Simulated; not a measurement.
monolayer GaSe under biaxial strain, atoms relaxed at each strain; no spin-orbit coupling. Depth of the valence edge below the vacuum level, read on the runs' k-meshes; the valley that forms the edge may change with strain.

All values below come from PBE (plane waves to 420 eV, PAW).

```csv
run,strain (%),valence edge below vacuum (eV)
-4 %,-4,5.87
-2 %,-2,5.89
+0 %,0,?
+2 %,2,5.73
+4 %,4,5.69
+6 %,6,5.67
```

Task: Fit a straight line y = a·x + b by least squares to the 5 complete rows (x: strain (%); y: valence edge below vacuum (eV)).

Result: the means are x̄ = 1.20 and ȳ = 5.7700; Σ(x − x̄)² = 68.800 and Σ(x − x̄)(y − ȳ) = -1.6400, so a = -0.024 and b = ȳ − a·x̄ = 5.799. The largest residual is 0.044. On average over this range the edge rises towards the vacuum level by 0.024 eV for each 1 % of added strain, but not evenly: from -4 % to -2 % it sinks slightly, and past +2 % it rises more slowly, so the line is only a rough summary.

Task: What does the line predict for the withheld row, +0 %, and what did the calculation give?

Result: the line gives 5.80; the calculation gave 5.80, a miss of 0.00. So close a match is partly luck, since the fitted rows themselves lie up to 0.044 off the line.
